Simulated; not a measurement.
Neutral vacancies and substitutions in the topmost plane of the element removed or replaced (for O, just below the top Al plane) and in the middle of a thin slab of the 1x1 (0001) surface of corundum (cut with top plane Al), one in a 2x2 cell. Formation energies count from the elements' reference phases (gases for N, O, F, Cl, S8 for S). A negative difference means that the defect prefers the surface.

Host crystal: corundum, with a band gap (PBE, scalar-relativistic without spin-orbit coupling).

Level of theory: PBE (plane waves to 420 eV, PAW).

```
defect      at the surface (eV)  in the middle (eV)  surface − middle (eV)
----------  -------------------  ------------------  ---------------------
B on Al                    0.09                3.34                  -3.26
Ge on Al                   3.28                6.01                  -2.73
Si on Al                      ?                3.21                      ?
Al vacancy                    ?               11.11                      ?
O vacancy                  5.58                6.57                  -1.00
```

Task: Fill in the missing entries.

Result: 
- Si on Al, at the surface (eV): 1.27
- Si on Al, surface − middle (eV): -1.94
- Al vacancy, at the surface (eV): 10.33
- Al vacancy, surface − middle (eV): -0.77
